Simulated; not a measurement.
Input and output of a self-consistent single point for FeNi (R3m, 2 atoms in the cell) (unnamed code)

Method of the run: PBEsol, default PAW files made with PBE (plane waves; the unnamed code).

Input as run:

Unnamed-code input:
```yaml
# FeNi
crystal:
  lattice:
    - [1.251640, 0.722635, 4.110989]
    - [-1.251640, 0.722635, 4.110989]
    - [0.000000, -1.445269, 4.110989]
  atoms:
    - { symbol: Fe, position: [0.004054, 0.004054, 0.004054], spin: 4.0 }
    - { symbol: Ni, position: [0.500000, 0.500000, 0.500000], spin: 2.0 }
basis:
  ecutwfc: 420.0 eV
kpoints:
  mp_grid: { grid: [13, 13, 13] }
hamiltonian:
  xc: pbesol
  pseudopotentials: { kind: paw }
magnetization:
  spin_polarized: true
scf:
  occupations: { method: fermi_dirac, width: 0.1 eV }
output:
  forces: true
  eigenvalues: true
  stress: true
```

The program printed (abridged):

```
WARN dft: RAYON_NUM_THREADS=1 ignored (pool sized by the plan → 1); use --threads N
basis.fft_grid_basis auto: the FFT boxes are laid along the combinations [[1, 0, -1], [0, 1, -1], [0, 0, 1]] of the cell's own vectors, 2.503, 2.503 and 4.358 …
Pseudopotentials: kind: paw
Pseudopotential: Fe, paw, valence charge 16
Pseudopotential: Ni, paw, valence charge 18
Crystal: 2 atoms, lattice volume = 22.310 Å³
Basis set: ecut = 420 eV, 445 PW (Γ), FFT grids on a1−a3, a2−a3, a3, exchange–correlation on 36×36×60 points (8 copies of the dense FFT grid, shifted against one another)
Bands: 24, of which v1, the nominal top of the filled ones, is band 17 counted from 1 (16 counted from 0)
Symmetry: 6 space group operations
Space group: R3m (ITA 160), of the structure as read, at distance tolerance 2.8e-5 Å
Magnetic group: BNS 160.65 (UNI 1295), of the structure as read, at distance tolerance 2.8e-5 Å
k-points: 231 of 2197 (time reversal used)
PAW frozen core: Fe, regenerated for the run's functional, and the local potential with it
PAW frozen core: Ni, regenerated for the run's functional, and the local potential with it
Initial density: superposition of atomic densities (chi_scale 0.1, normalization cell)
Starting moments: Σ|m| = 6 μB on 2 of 2 sites
Initial wavefunctions: pseudopotential atomic-orbital guess
Eigensolver: davidson
Functional: x = pbesol(κ = 0.804, μ = 0.12345679012345678), c = pbesol(β = 0.046)
SCF iter   1: F=—  HF=-10253.904006 eV  |F-HF|=—  |Δ(HF+E_count)|=         —  Δρ=2.04e-1 (↑2.04e-1 ↓9.16e-2)  dr2=2.62e0  dr2_m=4.17e0  M=3.255 μB ∫|m|=3.370 μB  β_m=0.30  ethr=3.10e-3  ⟨swp⟩=4.9  Hψ=40278  notcnv=0
Mixer restart at iter 1: flushing history
all-band conjugate gradients solve this SCF's bands
preconditioner: auto → none
SCF iter   2: F=—  HF=-10252.665227 eV  |F-HF|=—  |Δ(HF+E_count)|=    1.24e0  Δρ=9.70e-2 (↑9.70e-2 ↓8.93e-2)  dr2=2.20e-1  dr2_m=1.70e0  M=3.360 μB ∫|m|=3.495 μB  β_m=0.45  ethr=3.10e-3  ⟨swp⟩=2.6  Hψ=20922  notcnv=0  defer=236
SCF iter   3: F=—  HF=-10253.758347 eV  |F-HF|=—  |Δ(HF+E_count)|=    1.09e0  Δρ=7.01e-2 (↑7.01e-2 ↓5.63e-2)  dr2=2.13e0  dr2_m=2.39e-1  M=3.341 μB ∫|m|=3.521 μB  β_m=0.39  ethr=6.48e-4  ⟨swp⟩=3.3  Hψ=25287  notcnv=0  defer=238
SCF iter   4: F=—  HF=-10253.649292 eV  |F-HF|=—  |Δ(HF+E_count)|=   1.09e-1  Δρ=6.92e-2 (↑3.67e-2 ↓6.92e-2)  dr2=1.30e0  dr2_m=3.03e-1  M=3.151 μB ∫|m|=3.324 μB  β_m=0.32  ethr=6.48e-4  ⟨swp⟩=3.1  Hψ=27517  notcnv=0  defer=268
SCF iter   5: F=—  HF=-10253.740745 eV  |F-HF|=—  |Δ(HF+E_count)|=   9.15e-2  Δρ=2.95e-2 (↑3.54e-3 ↓2.95e-2)  dr2=1.74e-1  dr2_m=4.03e-2  M=3.202 μB ∫|m|=3.396 μB  β_m=0.58  ethr=6.48e-4  ⟨swp⟩=2.6  Hψ=18609  notcnv=0  defer=284
SCF iter   6: F=—  HF=-10253.799635 eV  |F-HF|=—  |Δ(HF+E_count)|=   5.89e-2  Δρ=9.90e-3 (↑1.81e-3 ↓9.90e-3)  dr2=2.12e-2  dr2_m=5.04e-3  M=3.193 μB ∫|m|=3.393 μB  β_m=0.58  ethr=5.11e-4  ⟨swp⟩=2.1  Hψ=16312  notcnv=0  defer=297
SCF iter   7: F=—  HF=-10253.800664 eV  |F-HF|=—  |Δ(HF+E_count)|=   1.03e-3  Δρ=1.89e-3 (↑1.89e-3 ↓5.51e-4)  dr2=8.99e-4  dr2_m=1.37e-4  M=3.186 μB ∫|m|=3.388 μB  β_m=0.52  ethr=6.23e-5  ⟨swp⟩=2.2  Hψ=18590  notcnv=0  defer=297
SCF iter   8: F=—  HF=-10253.800518 eV  |F-HF|=—  |Δ(HF+E_count)|=   1.46e-4  Δρ=9.92e-4 (↑9.92e-4 ↓4.84e-4)  dr2=1.87e-4  dr2_m=3.75e-5  M=3.186 μB ∫|m|=3.388 μB  β_m=0.67  ethr=2.64e-6  ⟨swp⟩=2.0  Hψ=14691  notcnv=0  defer=297
SCF iter   9: F=—  HF=-10253.800715 eV  |F-HF|=—  |Δ(HF+E_count)|=   1.97e-4  Δρ=2.48e-4 (↑1.62e-4 ↓2.48e-4)  dr2=1.56e-5  dr2_m=7.38e-6  M=3.188 μB ∫|m|=3.388 μB  β_m=0.69  ethr=5.49e-7  ⟨swp⟩=2.2  Hψ=16313  notcnv=0  defer=296
SCF iter  10: F=—  HF=-10253.800720 eV  |F-HF|=—  |Δ(HF+E_count)|=   4.73e-6  Δρ=1.27e-4 (↑3.77e-5 ↓1.27e-4)  dr2=3.97e-6  dr2_m=5.69e-7  M=3.188 μB ∫|m|=3.388 μB  β_m=0.72  ethr=4.58e-8  ⟨swp⟩=1.7  Hψ=13127  notcnv=0  defer=296
SCF iter  11: F=—  HF=-10253.800720 eV  |F-HF|=—  |Δ(HF+E_count)|=   5.45e-8  Δρ=1.48e-5 (↑1.48e-5 ↓4.84e-6)  dr2=6.17e-8  dr2_m=7.96e-9  M=3.188 μB ∫|m|=3.388 μB  β_m=0.73  ethr=1.17e-8  ⟨swp⟩=2.2  Hψ=15391  notcnv=0  defer=297
SCF iter  12: F=-10253.800720 eV  HF=-10253.800720 eV  |F-HF|=8.37e-8  |Δ(HF+E_count)|=   4.42e-8  Δρ=1.68e-5 (↑1.03e-5 ↓1.68e-5)  dr2=9.97e-8  dr2_m=4.54e-9  M=3.188 μB ∫|m|=3.388 μB  ethr=1.81e-10  ⟨swp⟩=5.2  Hψ=40237  notcnv=0
SCF 1 converged in 12 iterations: F = -10253.800720 eV  dr2 = 9.97e-8
SCF converged after 12 iterations
Magnetization: 3.1882 μB (18.5941 up, 15.4059 down)
Absolute magnetization: 3.3892 μB (∫|ρ↑−ρ↓|, with the PAW one-centre terms)
Spin contamination: 0.0558 ħ² per cell (⟨S²⟩ above its minimum at these occupations)
Per-site moments (μB) at R_I (Å): [(2.499814806753712, 1.019703031696315), (0.7416161168373915, 1.019703031696315)]
Free energy (F): -10253.800720 eV
Harris-Foulkes:  -10253.800720 eV  (|F-HF|=8.37e-8)
Internal energy: -10253.736425 eV  (E = F + TS)
E sigma→0 (E₀):  -10253.768572 eV
Entropy (-TS):   -0.064295 eV (-32.147 meV/atom)
Fermi energy:    18.250629 eV
--- Per-component energies (eV) ---
  E_band       = -499.864422
  E_kinetic    = 632.503598
  E_local      = -5548.528461  (includes V_loc(G=0)·N_el)
  E_nonlocal   = 856.552232
  E_hartree    = 2320.161079
  E_xc         = -201.452619
  E_vxc        = -260.567476  (∫ρ·V_xc dr)
  E_paw        = -2929.616864  (= ΣΔE_a)
  E_vpaw       = -820.176246  (= ΣTr[D̂ρ^β])
  E_aug_tail   = 0.001084  (compensation charges beyond the density's cutoff)
  E_ewald      = -5383.732965
  E_core_change = 0.376491  (= ΣΔE_core)
  E_smearing   = -0.064295  (= −TS)
  E_closure    = -0.000000  (closes the sum)
  Σ components = -10253.800720   (vs F -10253.800720, Δ=0.00e0)
--- Forces (eV/Å), atoms counted from 1 ---
  atom   1  Fe     0.00000000    -0.00000002    -0.39532702
  atom   2  Ni    -0.00000000     0.00000002     0.39531281
  max |Σ_I F_I| component: 1.42e-5 eV/Å
--- Stress (GPa, compression-positive) ---
       -6.235389       0.000000      -0.000000
        0.000000      -6.235389       0.000000
       -0.000000       0.000000      -6.131612
  P = ⅓ Tr σ = -6.2008 GPa (-62.008 kbar)
  The stress holds the Pulay correction. Without it, at fixed plane waves, as pw.x and ABINIT print it: P = -6.2819 GPa
--- Band table (eV; the first three rows and the last of 462) ---
  k-point 0 ↑: bands = ["-85.2194", "-69.7564", "-45.7551", "-45.6500", "-45.6500", "-36.0255", "-35.6879", "-35.6879", "9.2272", "13.1310", "15.6554", "15.6654", "15.6654", "15.7535", "15.7535", "16.8435", "16.8435", "17.6784", "17.6784", [...]
  k-point 1 ↑: bands = ["-85.2182", "-69.7533", "-45.7538", "-45.6590", "-45.6522", "-36.0229", "-35.7077", "-35.6926", "9.4399", "13.2681", "15.5493", "15.6628", "15.7319", "15.7504", "15.8195", "16.7309", "16.7831", "16.8614", "17.6471", [...]
  k-point 2 ↑: bands = ["-85.2149", "-69.7447", "-45.7504", "-45.6838", "-45.6584", "-36.0159", "-35.7623", "-35.7057", "10.0596", "13.6406", "15.2333", "15.4647", "15.8812", "15.9402", "16.0126", "16.0366", "16.6291", "16.9329", "17.5626", [...]
  k-point 230 ↓: bands = ["-84.2621", "-66.8699", "-44.8239", "-44.7273", "-44.7203", "-33.1241", "-32.9181", "-32.9013", "11.5210", "12.1055", "16.0448", "16.5739", "16.7983", "17.0496", "17.6073", "17.9254", "18.2259", "18.4115", "19.7956", [...]
```

The run converged in 12 iterations.

The starting cell comes from a database of computed structures (which also holds hypothetical and non-ambient phases and stackings), without a prior relaxation at this level. Its lattice was rescaled by up to half a per cent. One atom was moved a little off its site on purpose. The magnetic order is the one reached from the typed start; others were not searched systematically. With a pressure of about -6 GPa the cell is away from its equilibrium volume at this level. The unnamed code's pressure includes its estimate of the finite-basis (Pulay) stress.

Cost on one core of a shared machine: roughly 50 s.
